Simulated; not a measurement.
Cost and result by functional for the adsorption energy of H2O on the 1x1 (100) surface of monoclinic ZrO2 (cut with top plane 2 O), one in a 1x1 cell, started at the site 'bridge O-O (span 5.2 Å)', in the program (plane waves, PAW). Single points on the PBE structure, on one kind of machine; costs are rough ratios of the slab run's core time (references not counted) to the cheapest single point. r2SCAN's cost holds its higher cutoff (500 against 420 eV). Differences are taken against HSE06 for comparison alone: no measured value is at hand, so the table doesn't rank accuracy. HSE06 ran on a coarser k-mesh, which lowers its cost and may carry part of its shift.

Host crystal: monoclinic ZrO2, with a band gap (PBE, scalar-relativistic without spin-orbit coupling).

Model: 27-atom slab, 9.4 Å thick at the start under the adsorbate (thin: gaps and levels are the slab's own), 4x4x1 mesh, Fermi-Dirac 0.01 eV, dipole correction, 12 atoms held, the rest relaxed; no symmetry held; no spin, no spin-orbit, no U, no dispersion correction. At the end it is bonded to Zr. In PBE it is, or lies within 0.03 eV of, the lowest of the starts that converged. These notes are the PBE run's. Adsorption energies are against H2O(g). A negative adsorption energy means that the adsorbate is more stable on the surface than in its reference.

```tsv
functional	relative cost	adsorption energy (eV)	less HSE06 (eV)
RPBE	1	-0.98	0.39
r2SCAN	2	-1.53	-0.16
HSE06	30	-1.37	0.00
PBE (the relaxed run's value)	–	-1.30	0.07
```

The values span 0.55 eV, while the single points' costs differ by a factor of roughly 30. Differences are of unrounded values.

The program is a code for electronic structure.
